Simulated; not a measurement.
An input for the program (LDA) and the part of its output that reports the quasi-harmonic study, with the table's rows above 775 K left out. Lengths are of the primitive cell. The cell was generated from a structure type, relaxed within its symmetry, and need not be the phase found at ambient conditions. Dynamical quadrupoles are not included, which affects long acoustic waves in this non-centrosymmetric crystal.

Input:
```yaml
crystal:
  lattice:
    - [0.0, 3.0040559272, 3.0040559272]
    - [3.0040559272, 0.0, 3.0040559272]
    - [3.0040559272, 3.0040559272, 0.0]
  atoms:
    - { symbol: Se, position: [0.25, 0.25, 0.25] }
    - { symbol: Cd, position: [0.0, 0.0, 0.0] }
kpoints:
  mp_grid: { grid: [10, 10, 10] }
hamiltonian:
  xc: lda
  pseudopotentials: { kind: paw }
scf:
  occupations: { method: fixed }
phonons:
  method: dfpt
  qmesh: [5, 5, 5]
  temperatures: { t_max: 1000, t_step: 25 }
  thermal_expansion: {}
checkpoint:
  write: run
```

```
--- Thermal expansion: 10 cells in 3 rounds, 0 GPa ---
  no lower state was reached at cell 4
  without vibrations: a 4.24802, b 4.24802, c 4.24802 Å, V 54.2056 Å³, B 57.96 GPa
  at 0 K: a 4.25230, b 4.25230, c 4.25230 Å, V 54.3695 Å³, B 57.23 GPa
  zero-point expansion: a +0.101, b +0.101, c +0.101, V +0.302 %
      T/K        a/Å        b/Å        c/Å       V/Å³ | expansion of a, b, c, V (1e-6/K)   | that of V in the mean from 25 °C | C_P, C_V (J/mol K of the cell) | B_T, B_S (GPa)
     0.00    4.25230    4.25230    4.25230    54.3695 |    0.00    0.00    0.00    0.00 |    3.32 |     0.000     0.000 |    57.23    57.23
   100.00    4.25150    4.25150    4.25150    54.3390 |    0.32    0.32    0.32    0.95 |    7.83 |    36.838    36.838 |    56.34    56.34
   200.00    4.25231    4.25231    4.25231    54.3701 |    2.89    2.89    2.89    8.66 |    9.99 |    45.872    45.845 |    54.91    54.94
   298.15    4.25370    4.25370    4.25370    54.4234 |    3.67    3.67    3.67   11.01 |       - |    48.055    47.991 |    53.48    53.55
   375.00    4.25496    4.25496    4.25496    54.4719 |    4.02    4.02    4.02   12.07 |   11.58 |    48.769    48.675 |    52.36    52.46
   475.00    4.25675    4.25675    4.25675    54.5406 |    4.37    4.37    4.37   13.12 |   12.17 |    49.265    49.128 |    50.93    51.07
   575.00    4.25868    4.25868    4.25868    54.6148 |    4.68    4.68    4.68   14.05 |   12.70 |    49.557    49.372 |    49.52    49.71
   675.00    4.26074    4.26074    4.26074    54.6940 |    4.98    4.98    4.98   14.94 |   13.19 |    49.759    49.520 |    48.14    48.37
   775.00    4.26292    4.26292    4.26292    54.7782 |    5.28    5.28    5.28   15.84 |   13.67 |    49.919    49.619 |    46.78    47.07
  the static fit leaves 0.001 meV an atom of the energies and, of the stresses, 0.000 GPa of each cell's largest along a strain (root mean squares over the cells), whose Pulay part it has at -0.012 GPa
  vibrations' free energy: its fit passes through its cells
  the electrons' free energy at temperature is in it; its fit leaves 0.0000 meV an atom at the most
  free energies summed between the sampled wave vectors
  estimated error of the fitted expansion in any direction: up to 0.042e-6/K, at 1000 K, with few degrees of freedom (an estimate, not a bound: it was exceeded on models of known expansion)
  by sums over the sampled wave vectors an expansion of the volume parts by up to 0.54e-6/K
  by a static energy of one degree less an expansion of the volume parts by up to 0.01e-6/K
  band gaps on the cells' k-points are 0.342 to 0.464 eV
```

Warnings of the run: completed_step_reentered, occupations_restored, phonon_interpolation_lacks_quadrupole_term, relax_continuation, seed_accepted, thermal_expansion_settings, resumed_after_interruption.

No phase change or melting is allowed for: the numbers belong to this structure as given.

The program is a code for electronic structure.
